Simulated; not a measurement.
```xyz
6
Lattice="3.7550 0.0000 0.0000 -1.8775 3.2520 0.0000 0.0000 0.0000 27.2200" Properties=species:S:1:pos:R:3 pbc="T T T"
Se     1.8775     1.0840     9.1061
Zr     0.0000     0.0000    10.7003
Se     0.0000     2.1680    12.2893
S      1.8775     1.0840    15.1707
Sn     0.0000     2.1680    16.6219
S      0.0000     0.0000    18.0718
```

Levels used, each named beside its values: PBE+D3(BJ) (plane waves to 420 eV, PAW); PBE+D3(BJ) with spin-orbit coupling (plane waves to 420 eV, PAW); HSE06 (plane waves to 420 eV, PAW). Geometries and values that name no level are of the first. Values not marked SOC have no spin–orbit coupling. Its k-point mesh 9×9×1, Fermi–Dirac width 0.01 eV. HSE06 ran on meshes of its own (9×9×1); its edges and gaps are taken over the mesh and over extra points off it, mostly where PBE has its edges. A dipole correction is on.

Name the layers and their stacking, and give its binding, gap and band alignment.

SnS2 (1×1) on ZrSe2 (1×1), started at antiparallel, shifted by (1/3,2/3) (ZrSe2 octahedral (1T); SnS2 octahedral (1T); facing atoms over hollows or bridges; layers strained to one cell).
step of the vacuum level across the stack (top less bottom): +0.02 eV
in-plane strain of SnS2 against the same sheet relaxed alone: +2.5 %
interaction energy of the frozen layers: -22.1 meV/Å²
interaction energy without the D3 term at this geometry: +3.5 meV/Å²
PBE gap over the mesh and listed points off it: 0.26 eV, indirect (lowest direct gap 0.91 eV)
valence and conduction edges under the vacuum level of the lower face: 5.56 and 5.30 eV
HSE06 gap at the same geometry: 0.97 eV
PBE+SOC gap at the same geometry: 0.11 eV
valence and conduction offsets, upper less lower, from the shift of the potential inside the sheets: -1.41 and -0.15 eV
pair of offsets from the separate layers' vacuum levels: -1.44 and -0.18 eV
alignment: type II (staggered)
